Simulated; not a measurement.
# A self-consistent single point of ZrTi₂ (P6/mmm, 3 atoms in the cell) with the unnamed code

Method of the run: LDA (PW92), PAW files made with PBE (plane waves; the unnamed code).

Input:

Unnamed-code input:
```yaml
crystal:
  lattice:
    - [4.72441000, 0.00000000, 0.00000000]
    - [-2.36220500, 4.09145900, 0.00000000]
    - [0.00000000, 0.00000000, 3.00345000]
  atoms:
    - { symbol: Zr, position_ang: [0.00000000, 0.00000000, 0.00000000] }
    - { symbol: Ti, position_ang: [2.36220736, 1.36381830, 1.50172500] }
    - { symbol: Ti, position_ang: [-0.00000236, 2.72764070, 1.50172500] }
basis:
  ecutwfc: 420.0
kpoints:
  mp_grid: { grid: [8, 8, 11] }
hamiltonian:
  xc: lda
  pseudopotentials: { paw: { folder: ./paw }, kind: paw }
scf:
  occupations: { method: fermi_dirac, width: 0.1 }
output:
  forces: true
  eigenvalues: true
  stress: true
```

Log, with long lists cut:

```
WARN the atoms were moved onto the symmetric positions of the space group found under crystal.symmetry.tolerance 1.0e-5 (fractional …
WARN dft: RAYON_NUM_THREADS=1 ignored (pool sized by the plan → 1); use --threads N
Pseudopotentials: kind: paw
Pseudopotential: Zr, paw, valence charge 12
Pseudopotential: Ti, paw, valence charge 12
Crystal: 3 atoms, lattice volume = 58.056 Å³
Basis set: ecut = 420 eV, 1133 PW (Γ)
Bands: 22, of which v1, the nominal top of the filled ones, is band 18 counted from 1 (17 counted from 0)
Symmetry: 24 space group operations
Space group: P6/mmm (ITA 191), of the structure as read, at distance tolerance 3.9e-5 Å
k-points: 60 of 704
PAW frozen core: Zr, regenerated for the run's functional, and the local potential with it
PAW frozen core: Ti, regenerated for the run's functional, and the local potential with it
Initial density: superposition of atomic densities (chi_scale 0.1, normalization cell, long waves kept (reshape's long-wave potential 0.00 eV rms))
Initial wavefunctions: pseudopotential atomic-orbital guess
Eigensolver: davidson
Functional: x = slater, c = lda
SCF iter   1: F=—  HF=-8978.727558 eV  |F-HF|=—  |Δ(HF+E_count)|=         —  Δρ=6.86e-2  dr2=4.15e0  ethr=3.10e-3  ⟨swp⟩=3.2  Hψ=4661  notcnv=0
all-band conjugate gradients solve this SCF's bands
preconditioner: auto → none
SCF iter   2: F=—  HF=-8978.220346 eV  |F-HF|=—  |Δ(HF+E_count)|=   5.07e-1  Δρ=4.01e-2  dr2=1.55e0  ethr=3.10e-3  ⟨swp⟩=2.6  Hψ=2329  notcnv=0
SCF iter   3: F=—  HF=-8977.982674 eV  |F-HF|=—  |Δ(HF+E_count)|=   2.38e-1  Δρ=5.72e-3  dr2=4.28e-2  ethr=3.10e-3  ⟨swp⟩=2.1  Hψ=1886  notcnv=0
SCF iter   4: F=—  HF=-8977.980100 eV  |F-HF|=—  |Δ(HF+E_count)|=   2.57e-3  Δρ=1.40e-3  dr2=2.23e-3  ethr=1.19e-4  ⟨swp⟩=1.8  Hψ=1744  notcnv=0
SCF iter   5: F=—  HF=-8977.979637 eV  |F-HF|=—  |Δ(HF+E_count)|=   4.63e-4  Δρ=2.92e-4  dr2=6.57e-5  ethr=6.19e-6  ⟨swp⟩=2.1  Hψ=1762  notcnv=0
SCF iter   6: F=—  HF=-8977.979632 eV  |F-HF|=—  |Δ(HF+E_count)|=   5.05e-6  Δρ=9.35e-5  dr2=1.12e-5  ethr=1.82e-7  ⟨swp⟩=2.1  Hψ=2260  notcnv=0
SCF iter   7: F=—  HF=-8977.979631 eV  |F-HF|=—  |Δ(HF+E_count)|=   4.42e-7  Δρ=2.29e-5  dr2=3.62e-7  ethr=3.10e-8  ⟨swp⟩=2.0  Hψ=1634  notcnv=0
SCF iter   8: F=-8977.979631 eV  HF=-8977.979631 eV  |F-HF|=1.85e-8  |Δ(HF+E_count)|=   4.31e-8  Δρ=4.91e-6  dr2=2.13e-8  ethr=2.78e-10  ⟨swp⟩=4.3  Hψ=4429  notcnv=0
SCF 1 converged in 8 iterations: F = -8977.979631 eV  dr2 = 2.13e-8
SCF converged after 8 iterations
Free energy (F): -8977.979631 eV
Harris-Foulkes:  -8977.979631 eV  (|F-HF|=1.85e-8)
Internal energy: -8977.863549 eV  (E = F + TS)
E sigma→0 (E₀):  -8977.921590 eV
Entropy (-TS):   -0.116082 eV (-38.694 meV/atom)
Fermi energy:    13.177973 eV
--- Per-component energies (eV) ---
  E_band       = -417.164667
  E_kinetic    = 877.890087
  E_local      = -2409.972457  (includes V_loc(G=0)·N_el)
  E_nonlocal   = 208.979876
  E_hartree    = 912.236769
  E_xc         = -382.880589
  E_vxc        = -471.322752  (∫ρ·V_xc dr)
  E_paw        = -4846.707245  (= ΣΔE_a)
  E_vpaw       = -447.206535  (= ΣTr[D̂ρ^β])
  E_aug_tail   = -0.000188  (compensation charges beyond the density's cutoff)
  E_ewald      = -3338.432103
  E_core_change = 1.022302  (= ΣΔE_core)
  E_smearing   = -0.116082  (= −TS)
  E_closure    = -0.000000  (closes the sum)
  Σ components = -8977.979631   (vs F -8977.979631, Δ=0.00e0)
--- Forces (eV/Å), atoms counted from 1 ---
  atom   1  Zr    -0.00000000     0.00000000     0.00000000
   [... zero for the other atoms too ...]
  max |Σ_I F_I| component: 5.55e-17 eV/Å
--- Stress (GPa, compression-positive) ---
       -7.789881       0.000000       0.000000
        0.000000      -7.789881       0.000000
        0.000000       0.000000      -6.667654
  P = ⅓ Tr σ = -7.4158 GPa (-74.158 kbar)
  The stress holds the Pulay correction. Without it, at fixed plane waves, as pw.x and ABINIT print it: P = -7.4311 GPa
--- Band table (eV; the first three rows and the last of 60) ---
  k-point 0: bands = ["-42.9697", "-42.8368", "-35.2391", "-19.6909", "-19.6909", "-19.4138", "-19.3161", "-19.2749", "-19.2749", "-13.3733", "-13.3733", "-12.8238", "7.3369", "10.9829", "12.2487", "12.2487", "12.9021", "12.9021", "13.1415", [...]
  k-point 1: bands = ["-42.9672", "-42.8346", "-35.2314", "-19.6881", "-19.6881", "-19.4364", "-19.3362", "-19.2725", "-19.2725", "-13.3656", "-13.3656", "-12.9004", "7.5166", "11.1677", "12.1359", "12.1359", "12.7475", "12.7475", "13.3467", [...]
  k-point 2: bands = ["-42.9607", "-42.8287", "-35.2106", "-19.6805", "-19.6805", "-19.4966", "-19.3898", "-19.2660", "-19.2660", "-13.3447", "-13.3447", "-13.1016", "8.0281", "11.6124", "11.8550", "11.8550", "12.3479", "12.3479", "13.9378", [...]
  k-point 59: bands = ["-42.8840", "-42.8660", "-35.1421", "-19.7161", "-19.6378", "-19.6183", "-19.4911", "-19.4133", "-19.1886", "-13.6989", "-13.2787", "-13.2768", "10.8140", "10.9616", "11.5004", "12.1569", "12.4416", "12.5031", "13.2738", [...]
```

The run converged in 8 iterations.

The starting cell comes from a database of computed structures (which also holds hypothetical and non-ambient phases and stackings), without a prior relaxation at this level. Spin polarisation is off. With a pressure of about -7 GPa the cell is away from its equilibrium volume at this level. The unnamed code's pressure includes its estimate of the finite-basis (Pulay) stress.
